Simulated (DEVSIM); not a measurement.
System: W/Ta2O5/p-Si capacitor, at 300 K.

```
layer (left to right)  material  thickness (nm)  Na (cm⁻³)
---------------------  --------  --------------  ---------
1                         Ta2O5            9.80          -
2                            Si           12000     2.2e15
```

Metal gate on the left, work function 4.6 eV. Fixed charge at the semiconductor interface 1.7e11 cm⁻² (in units of +e); no interface traps.

Constants are typed, rounded textbook-type inputs, not results; the design itself was drawn at random and stands for no fabricated device. Values at 300 K.

| parameter | Ta2O5 | Si |
|---|---|---|
| gap (eV) | 4.4 | 1.124 |
| affinity (eV) | 3.3 | 4.05 |
| permittivity | 24 | 11.7 |
| Nc (cm⁻³) | - | 2.86e19 |
| Nv (cm⁻³) | - | 3.1e19 |

Simulated with DEVSIM: 1D Poisson equation in equilibrium, Boltzmann statistics, complete ionisation; no quantum confinement or tunnelling. Metal contacts follow the ideal Schottky-Mott rule: no Fermi-level pinning, no interface dipoles.

Question: Tabulate band edges, carrier densities and field at 0.1 V on the gate.

Answer: Energies count from the Fermi level of the right contact; mesh points crowd at the junctions.

| x (μm) | Ec (eV) | Ev (eV) | n (cm⁻³) | p (cm⁻³) | field (V/cm) |
|---|---|---|---|---|---|
| 0.000 | 1.200 | -3.200 | < 1e2 | < 1e2 | -4700 |
| 0.001539 | 1.199 | -3.201 | < 1e2 | < 1e2 | -4700 |
| 0.004620 | 1.198 | -3.202 | < 1e2 | < 1e2 | -4700 |
| 0.007951 | 1.196 | -3.204 | < 1e2 | < 1e2 | -4700 |
| 0.009968 | 0.446 | -0.678 | 9.3e11 | 1.2e8 | 17000 |
| 0.01196 | 0.449 | -0.675 | 8.2e11 | 1.4e8 | 17000 |
| 0.01692 | 0.457 | -0.667 | 6.0e11 | 1.9e8 | 16000 |
| 0.03671 | 0.489 | -0.635 | 1.8e11 | 6.6e8 | 16000 |
| 0.07874 | 0.552 | -0.572 | 1.5e10 | 7.6e9 | 14000 |
| 0.1837 | 0.683 | -0.441 | 9.6e7 | 1.2e12 | 11000 |
| 0.4458 | 0.851 | -0.273 | 150000 | 7.9e14 | 2600 |
| 1.440 | 0.877 | -0.247 | 53000 | 2.2e15 | ≈ 0 |
| 3.584 | 0.877 | -0.247 | 53000 | 2.2e15 | ≈ 0 |
| 7.878 | 0.877 | -0.247 | 53000 | 2.2e15 | ≈ 0 |
| 10.79 | 0.877 | -0.247 | 53000 | 2.2e15 | ≈ 0 |
| 11.52 | 0.877 | -0.247 | 53000 | 2.2e15 | ≈ 0 |
| 11.81 | 0.877 | -0.247 | 53000 | 2.2e15 | ≈ 0 |
| 11.93 | 0.877 | -0.247 | 53000 | 2.2e15 | ≈ 0 |
| 11.99 | 0.877 | -0.247 | 53000 | 2.2e15 | ≈ 0 |
| 12.00 | 0.877 | -0.247 | 53000 | 2.2e15 | ≈ 0 |
| 12.01 | 0.877 | -0.247 | 53000 | 2.2e15 | ≈ 0 |
| 12.01 | 0.877 | -0.247 | 53000 | 2.2e15 | ≈ 0 |
